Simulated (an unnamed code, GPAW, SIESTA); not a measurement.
One structure in several programs: BaMg6Zn (Amm2, 8 atoms in the cell)

Self-consistent single point.

```yaml
crystal:
  lattice:
    - [5.07320, 0.00000, 0.00000]
    - [0.00000, 3.51003, 6.05391]
    - [0.00000, -3.51003, 6.05391]
  atoms:
    - { symbol: Ba, position: [0.50000, 0.67307, 0.67307] }
    - { symbol: Mg, position: [0.00000, 0.28561, 0.84863] }
    - { symbol: Mg, position: [0.00000, 0.84863, 0.28561] }
    - { symbol: Mg, position: [0.00000, 0.33301, 0.33301] }
    - { symbol: Mg, position: [0.50000, 0.15804, 0.68256] }
    - { symbol: Mg, position: [0.50000, 0.68256, 0.15804] }
    - { symbol: Mg, position: [0.50000, 0.16175, 0.16175] }
    - { symbol: Zn, position: [0.00000, 0.85733, 0.85733] }
```

Shared settings, as the unnamed code writes them: kpoints.mp_grid.grid = 2 2 2; scf.occupations.method = gaussian; scf.occupations.width = 0.136 eV. Potentials and cutoffs stand in the table.

| code | model | pressure (GPa) | largest force (eV/Å) | cutoff |
|---|---|---|---|---|
| GPAW | PBEsol, GPAW PAW datasets PBEsol (made by gpaw-setup) | -1.30 | 0.084 | 850 eV |
| SIESTA | GGA PBEsol, numerical atomic orbitals DZP, PseudoDojo PBEsol standard norm-conserving potentials (rewritten from UPF to PSML) | -0.07 | 0.333 | grid 350 Ry |
| unnamed code | PBEsol, PAW files made with PBE | -1.34 | 0.089 | 420 eV |

Size of the force on each atom (eV/Å): Sizes of forces hide their directions.

```json
[
 {"code": "GPAW", "Ba1": "0.075", "Mg2": "0.084", "Mg3": "0.084", "Mg4": "0.037", "Mg5": "0.083", "Mg6": "0.083", "Mg7": "0.084", "Zn8": "0.064"},
 {"code": "SIESTA", "Ba1": "0.070", "Mg2": "0.222", "Mg3": "0.222", "Mg4": "0.042", "Mg5": "0.166", "Mg6": "0.166", "Mg7": "0.136", "Zn8": "0.333"},
 {"code": "unnamed code", "Ba1": "0.089", "Mg2": "0.088", "Mg3": "0.088", "Mg4": "0.036", "Mg5": "0.086", "Mg6": "0.086", "Mg7": "0.087", "Zn8": "0.074"}
]
```

The spread over the programs that give each value: pressure within 1.27 GPa; largest force within 0.249 eV/Å.

SIESTA uses small atom-centred bases, whose incompleteness enters pressures, forces and empty levels differently from a plane-wave cutoff. The unnamed code's pressure is given at a fixed set of plane waves, as the other plane-wave codes print theirs. In the pressure, SIESTA (by 1.25) lies more than 1 GPa from the median of the plane-wave programs. In the force vectors, SIESTA (by 0.402) lies more than 0.08 eV/Å from the median of the plane-wave programs.

The 2 2 2 mesh is too coarse for converged forces or pressures in this metal: on the 4 3 3 mesh the forces on Mg2 and Mg3 shrink and change direction in both GPAW and the unnamed code. On the base mesh (4 3 3) the same programs gave: the unnamed code pressure -1.09 GPa; GPAW pressure -1.04 GPa; SIESTA pressure 0.05 GPa.

The starting cell comes from a database of computed structures (which also holds hypothetical and non-ambient phases and stackings), without a prior relaxation at this level.

Keys are those of the unnamed code.
